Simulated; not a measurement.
Base system: SnS₂ in the CdI2 type structure (space group P-3m1, No. 164; a = 3.661 Å, c = 5.964 Å; layered, stacked along the Cartesian z axis).

It is then changed as follows: the cell is scaled by 0.9785 in all directions; the atoms relax in the strained cell.

Level of theory: DFT with r2SCAN+rVV10, PAW potentials and a 500 eV plane-wave cutoff, no spin-orbit coupling.

Base, band edges from the VBM (valence, conduction): K -1.31, 2.43; H -0.36, 3.40; M -0.30, 1.98; L -0.60, 1.81; A -0.24, 3.43; Γ 0.00, 2.37 eV.

Q: Give the band edges at the high-symmetry points of the new zone, measured from its valence-band maximum.

A: 
| point | valence edge (eV) | conduction edge (eV) |
|---|---|---|
| Γ | -0.04 | 2.70 |
| M | -0.26 | 2.13 |
| K | -1.62 | 2.26 |
| A | -0.13 | 3.92 |
| L | -0.68 | 1.84 |
| H | -0.40 | 3.53 |

The gap is 1.78 eV, indirect, K–Γ (73 % along) → L–M (33 % along).

Whether these cells are dynamically stable was not tested.
